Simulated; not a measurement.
Start of a relaxation of zinc blende AlN, (001) cell, strained to GaN (AlN held in this type, which need not be the stable form; held in plane at the lattice of GaN):

```yaml
crystal:
  lattice:
    - [3.21633, 0.00000, 0.00000]
    - [0.00000, 3.21633, 0.00000]
    - [0.00000, 0.00000, 4.29361]
  atoms:
    - { symbol: Al, position: [0.00000, 0.00000, 0.00000] }
    - { symbol: N, position: [0.50000, 0.00000, 0.25000] }
    - { symbol: Al, position: [0.50000, 0.50000, 0.50000] }
    - { symbol: N, position: [0.00000, 0.50000, 0.75000] }
```

These are PBE (plane waves to 420 eV, PAW) values and carry that method's errors. Scalar-relativistic, without spin–orbit coupling. Its k-point mesh 10×10×7, Fermi–Dirac width 0.01 eV.

Held fixed: cell quantities a, b, angles; free forces relaxed under 0.01 eV/Å.

Q: What does it relax into, and how much energy is released?

A: The energy falls by 0.005 eV, and the end has space group I-4m2, which the start had and the run cannot lower.

```yaml
crystal:
  lattice:
    - [3.21633, 0.00000, 0.00000]
    - [0.00000, 3.21633, 0.00000]
    - [0.00000, 0.00000, 4.23602]
  atoms:
    - { symbol: Al, position: [0.00000, 0.00000, 0.00000] }
    - { symbol: N, position: [0.50000, 0.00000, 0.25000] }
    - { symbol: Al, position: [0.50000, 0.50000, 0.50000] }
    - { symbol: N, position: [0.00000, 0.50000, 0.75000] }
```
